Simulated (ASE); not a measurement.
TiCo (CsCl type), cell Ti27Co27, begun in the crystal structure [in the run: it stayed crystalline; mean temperature 295 K (target 300 K)]; MD at a mean temperature of 295 K and a mean pressure of -0.1 GPa, 4.5 ps sampled (in preparation the cell's shape was held).


What is the computed density; Ti-Ti-Ti angle; coordination of Ti (bonds up to Co-Ti 3.70, Ti-Ti 3.54 Å) (the machine-learned potential CHGNet 0.3.0 (ASE))?


The density is 6.59 g/cm³ and the Ti-Ti-Ti angle comes out as mean 107°, spread 34°, most frequent near 88°. The coordination of Ti (bonds up to Co-Ti 3.70, Ti-Ti 3.54 Å) is 14.00 (14-fold 100 %).
